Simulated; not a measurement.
A structure of Bi2Te3 on CdI2 (CdI2 octahedral (1T); layers strained to one cell) off equilibrium:

```xyz
8
Lattice="4.2465 0.0000 0.0000 -2.1232 3.6776 0.0000 0.0000 0.0000 31.9400" Properties=species:S:1:pos:R:3 pbc="T T T"
I      2.1232     1.2259     9.0000
Cd     0.0000     0.0000    10.7200
I      0.0000     2.4517    12.4400
Te     2.1232     1.2259    15.5400
Bi     0.0000     2.4517    17.2400
Te     0.0000     0.0000    19.2400
Bi     2.1232     1.2259    21.2400
Te     0.0000     2.4517    22.9400
```

These are PBE+D3(BJ) (plane waves to 420 eV, PAW) values and carry that method's errors. No spin–orbit coupling. Its k-point mesh 9×9×1, Fermi–Dirac width 0.01 eV. A dipole correction is on.

### Question
What forces act on the atoms (eV/Å, in the order given)?

### Answer
```csv
atom,Fx,Fy,Fz
I1,0.000,0.000,-0.069
Cd2,0.000,0.000,0.009
I3,0.000,0.000,-0.005
Te4,0.000,0.000,-0.596
Bi5,0.000,0.000,0.199
Te6,0.000,0.000,-0.007
Bi7,0.000,0.000,-0.197
Te8,0.000,0.000,0.667
```
